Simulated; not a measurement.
Consider the formation energy of Mg2Si (Fm-3m) from the elements. Reaction: Si (diamond) + 2 Mg (hcp) → Mg2Si (Fm-3m). A negative value means that the right-hand side lies lower. The value is per atom of the solid.

Mg2Si (Fm-3m), 3 atoms in the cell, k-point mesh 10×10×10 on the run's own vectors.
Space group Fm-3m (No. 225); a = 6.3643 Å, b = 6.3643 Å, c = 6.3643 Å, α = 90.00°, β = 90.00°, γ = 90.00°

| atom | site | symmetry | x | y | z |
|---|---|---|---|---|---|
| Si | 4a | m-3m | 0.0000 | 0.0000 | 0.0000 |
| Mg | 8c | -43m | 0.2500 | 0.2500 | 0.2500 |
(The calculation used a cell of 3 atoms; values per cell refer to that cell.)

Si (diamond, Fd-3m), 2 atoms in the cell, k-point mesh 10×10×10 on the run's own vectors. Conventional cell: a = b = c = 5.470 Å, α = β = γ = 90.00°.

Mg (hcp, P6₃/mmc), 2 atoms in the cell, k-point mesh 24×24×12 on the run's own vectors. Conventional cell: a = 3.195 Å, b = 3.195 Å, c = 5.196 Å, α = 90.00°, β = 90.00°, γ = 120.00°.

All numbers come from an electronic-structure code, plane waves with PAW, its PAW set soft_1, cutoff 420 eV, 500 eV for r2SCAN. The structures are at rest with PBE; other levels are single points on them. HSE06 runs on coarser k-point meshes, mended by the PBE difference between the two meshes. Some cells are metallic or hold partly filled levels, where a hybrid on a coarse mesh is less sure. Neutral cells; Fermi-Dirac smearing of at most 0.10 eV in the solids, energies taken to zero width. The lattices are those relaxed with PBE, so at other levels the solids can be strained, which adds to the spread. A dispersion term (D3(BJ), or D4 for r2SCAN) was computed beside these levels and is taken off wherever the name lacks it. Space groups of crystals are read within 0.01 Å. Static lattices, no vibrational contributions.

**Question.** What is the computed value (r2SCAN)?

**Answer.** -0.20 eV/atom, for Si (diamond) + 2 Mg (hcp) → Mg2Si (Fm-3m).

**Question.** List the value at the remaining levels and say how far they part.

**Answer.** 
```json
[
 {"Level": "HSE06", "value (eV/atom)": "-0.19", "less r2SCAN": "0.01"}
]
```

The levels shown span only 0.01 eV/atom, too little to tell them apart.
